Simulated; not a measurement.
# CaO under load (space group R-3m): band-edge transport data

Data:

```
CaO
1.0
    0.06241     2.38685     2.38685
    2.38685     0.06241     2.38685
    2.38685     2.38685     0.06241
Ca O
1 1
Direct
  0.00000   0.00000   0.00000
  0.50000   0.50000   0.50000
```

The numbers are results of PBE, rigid bands (plane waves, PAW, scalar-relativistic), not measurements. Condition of this run: biaxial stress in (111) of 6.6 GPa (compression positive) (the target of the relaxation). Geometry: cell and atoms relaxed with PBEsol, then loaded as said.

```yaml
band_gap: 3.57 eV
electron conductivity mass (300 K, dilute): 0.56 mₑ
hole conductivity mass (300 K, dilute): 1.32 mₑ
effective density of states N_c (300 K): 3.9e19 cm⁻³
effective density of states N_v (300 K): 8.8e19 cm⁻³
density_of_states_mass_electrons: 1.35 mₑ
density_of_states_mass_holes: 2.3 mₑ
Seebeck coefficient, n-type 1e19 cm⁻³, 300 K: -332 μV/K
best n-type power factor at 300 K for τ = 10 fs (best axis; densities from 1e16 to 1e21 cm⁻³ tried, whether or not they can be reached): 11.3 μW/(cm·K²) at 1e20 cm⁻³
Seebeck coefficient, p-type 1e19 cm⁻³, 300 K: 405 μV/K
```

Rigid bands; masses and Seebeck coefficients take one relaxation time τ for all states and one kind of carrier; polarons and phonon drag are left out. Spin-orbit coupling is left out; where it splits the top of the valence band, N_v and the p-type Seebeck coefficient come out somewhat high without it. Geometry: cell and atoms relaxed with PBEsol.
